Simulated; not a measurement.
Take MgO in the rock salt structure (space group Fm-3m, No. 225; a = 4.204 Å) as the base.

The other end (x = 1) is SrO in the rock salt structure (space group Fm-3m, No. 225): 17.17 Å³/atom, gap 3.80 eV.

All numbers come from an electronic-structure code, r2SCAN, PAW, cutoff 500 eV, scalar-relativistic without spin-orbit coupling.

Sr replaces a fraction x of Mg; each row is one arrangement (x, atoms in the cell, starting space group or random), fully relaxed.

One change was made to it. Results:

| quantity | base | after |
|---|---|---|
| mixing energy | – | +0.246 eV/atom |
| mean first-shell distances | – | Mg–O 2.292 Å (end compound 2.102 Å), Sr–O 2.478 Å (end compound 2.580 Å) |

### Question
Which change produced these results?
A. x(Sr) = 0.25, 8 atoms, P4/mmm
B. x(Sr) = 0.5, 8 atoms, C2/m
C. x(Sr) = 0.333, 6 atoms, Immm

### Answer
B, x(Sr) = 0.5, 8 atoms, C2/m. For comparison, the mean first-shell distances in the other runs: x(Sr) = 0.25, 8 atoms, P4/mmm gives Mg–O 2.254 Å (end compound 2.102 Å), Sr–O 2.356 Å (end compound 2.580 Å); x(Sr) = 0.333, 6 atoms, Immm gives Mg–O 2.243 Å (end compound 2.102 Å), Sr–O 2.428 Å (end compound 2.580 Å).

Each cell is one ordered arrangement of few atoms, which overstates ordering effects compared with a random alloy. No phonon test of stability was made.
